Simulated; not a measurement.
How the c axis length of TiSi (model structure, started from the NbAs type but relaxed far from it, to a much longer and narrower cell; still I4₁md, No. 109, 4 atoms in the primitive cell; c is that of the conventional cell) moves with the method

No measured value is used here.

| level (code) | value (Å) |
|---|---|
| LDA | [?] |
| PBEsol | 16.563 |
| r²SCAN | 16.570 |
| r²SCAN+rVV10 | 16.568 |

### Question
Fill in the missing entries.

### Answer

- LDA, value (Å): 16.482

The crystal itself was run without spin with LDA, PBEsol, r²SCAN, r²SCAN+rVV10; a magnetic state was not tried in these runs. Cutoffs differ between the levels. The program's density-functional and Hartree–Fock values are scalar-relativistic unless marked +SOC, with PAW data made under PBE.

A model structure was made by putting elements into a prototype or built by hand; it is no filed structure, need not be a known phase, and can be a saddle point held by its symmetry.
